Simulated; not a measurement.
A periodic cell of Ba (bcc) whose third vector is tilted, so that it holds one planar fault; atoms relaxed along the normal.

```yaml
crystal:
  lattice:
    - [5.02100, 0.00000, 0.00000]
    - [0.00000, 5.02100, 0.00000]
    - [0.27894, 0.00000, 15.06300]
  atoms:
    - { symbol: Ba, position: [0.94910, 0.00000, 0.91629] }
    - { symbol: Ba, position: [0.49535, 0.50000, 0.08371] }
    - { symbol: Ba, position: [0.98611, 0.00000, 0.25005] }
    - { symbol: Ba, position: [0.47685, 0.50000, 0.41669] }
    - { symbol: Ba, position: [0.96759, 0.00000, 0.58331] }
    - { symbol: Ba, position: [0.45834, 0.50000, 0.74995] }
```

k-points: Γ-centred 8×8×3 mesh; occupations: Fermi-Dirac, 0.10 eV; spin polarisation not allowed. Scalar-relativistic, no spin-orbit coupling.

**Question.** By how much is the crystal slipped, and what fault energy does PBE give against the unslipped cell?

**Answer.** On the {100} plane the upper crystal moved by 1/18 of <100>, a shift of (0.28, 0.00) Å; the fault energy is 16 mJ/m² at the held height of the stack.
